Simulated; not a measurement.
**GaNi, response to strain**

Take GaNi in the CsCl type structure (space group Pm-3m, No. 221; a = 2.874 Å; not spin-polarised; relaxed with 0.1 eV smearing) as the base. Axes: x, y, z lie along the cube axes.

Strains are applied to the cell and any free atomic positions relax; under biaxial strain the out-of-plane vector relaxes too.

All numbers come from PBEsol (plane waves to 420 eV, PAW, without spin-orbit coupling).

Notes on the quantities. energy relative to the base: free energy F; pressure: mean of the normal stresses, compression positive.

```tsv
case	shortest interatomic distance	energy relative to the base	pressure	space group
base	2.489 Å	0 meV/atom	0.0 GPa	Pm-3m (No. 221)
biaxial strain −4.26 %, plane normal [110], relaxed out of plane	2.383 Å	+46 meV/atom	10.7 GPa	Cmmm (No. 65)
biaxial strain +3.98 %, plane normal [110], relaxed out of plane	2.464 Å	+28 meV/atom	-5.7 GPa	Cmmm (No. 65)
biaxial strain −0.87 %, plane normal [111], relaxed out of plane	2.471 Å	+1.9 meV/atom	2.0 GPa	R-3m (No. 166)
isotropic strain −0.77 %	2.469 Å	+3.6 meV/atom	4.3 GPa	Pm-3m (No. 221)
uniaxial strain ε_xx = −5.42 %	2.444 Å	+25 meV/atom	11.3 GPa	P4/mmm (No. 123)
```

Stability against distortions was not tested. Seeded moments were not kept for the base. All final runs are without spin polarisation.

The program is an electronic-structure code.
